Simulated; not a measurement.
A structure of bcc Ta (0 0 1) on rutile SnO2 (1 1 0) (film strained to the substrate, started from cuts of the bulks and a machine-learned relaxation; slabs Sn8O14 and Ta12, which can lie off the formulas) off equilibrium:

```xyz
34
Lattice="6.8270 0.0000 -0.1114 0.0000 3.2384 0.0872 0.7470 1.7302 23.4060" Properties=species:S:1:pos:R:3 pbc="T T T"
Sn     2.6633     3.7048     1.1561
Sn     6.3016     1.7867     1.0155
O      4.1266     2.0788     1.0247
O      1.4841     2.0502     1.7003
Sn     6.4068     3.4665     4.4684
Sn     3.0144     1.8920     4.5036
O      6.1066     3.4308     2.3818
O      0.9108     1.8525     4.4690
O      5.1043     1.8502     4.5253
O      3.1205     3.5708     3.2220
Sn     3.0702     3.3807     8.0138
Sn     6.4875     1.7659     7.8189
O      2.9985     3.4604     5.8870
O      4.3912     1.7629     7.9231
O      1.7561     1.7615     7.9889
O      6.4944     3.4186     6.5477
Sn     6.5257     3.3027    11.2039
Sn     3.1233     1.6267    11.4657
O      6.5038     3.3516     9.1498
O      1.0108     1.6848    11.1405
O      5.2155     1.6833    11.0460
O      3.0985     3.2995    10.1431
Ta     1.6218     1.3755    15.7453
Ta     4.9902     1.3747    15.6955
Ta     3.2835     3.0678    14.1288
Ta     6.6922     3.0302    14.1609
Ta     1.6364     4.4895    19.1115
Ta     5.0774     4.4830    19.0567
Ta     3.3309     2.9375    17.3976
Ta     6.7462     2.9352    17.3255
Ta     1.7454     4.3891    22.2970
Ta     5.0576     4.2381    22.3527
Ta     3.3952     2.7910    20.6531
Ta     6.7785     2.7934    20.6572
```

All values below come from PBE (plane waves to 420 eV, PAW). No spin–orbit coupling; the runs are not spin-polarised. Its k-point mesh 5×10×1, Fermi–Dirac width 0.05 eV.

Q: What forces act on the atoms (eV/Å, in the order given), and what is the pressure?

A: 
```tsv
atom	Fx	Fy	Fz
Sn1	-0.212	0.272	1.397
Sn2	0.022	0.118	1.147
O3	-0.149	-0.350	-1.017
O4	0.200	-0.216	-0.506
Sn5	-0.041	0.029	0.329
Sn6	0.013	0.012	0.343
O7	0.158	0.339	-0.500
O8	-0.037	0.018	-0.028
O9	0.047	0.013	-0.020
O10	-0.169	-0.054	-0.170
Sn11	-0.004	0.007	-0.153
Sn12	-0.005	-0.009	0.017
O13	0.001	-0.012	-0.074
O14	-0.056	0.002	-0.084
O15	0.060	0.004	-0.070
O16	-0.010	0.006	-0.046
Sn17	-0.174	0.117	-0.874
Sn18	-0.003	0.028	-1.248
O19	0.006	0.011	-0.095
O20	0.340	-0.002	0.551
O21	-0.224	0.010	0.451
O22	-0.009	0.003	0.660
Ta23	-0.121	-0.057	-0.428
Ta24	0.171	-0.022	-0.534
Ta25	-0.028	0.005	0.576
Ta26	0.047	-0.156	1.136
Ta27	-0.058	0.058	0.483
Ta28	0.056	-0.141	0.504
Ta29	-0.058	0.055	-0.472
Ta30	0.024	0.008	-0.336
Ta31	-0.221	-0.199	-0.496
Ta32	0.375	0.231	-0.936
Ta33	0.053	0.032	0.417
Ta34	0.007	-0.160	0.079
```

Pressure: 1.69 GPa.
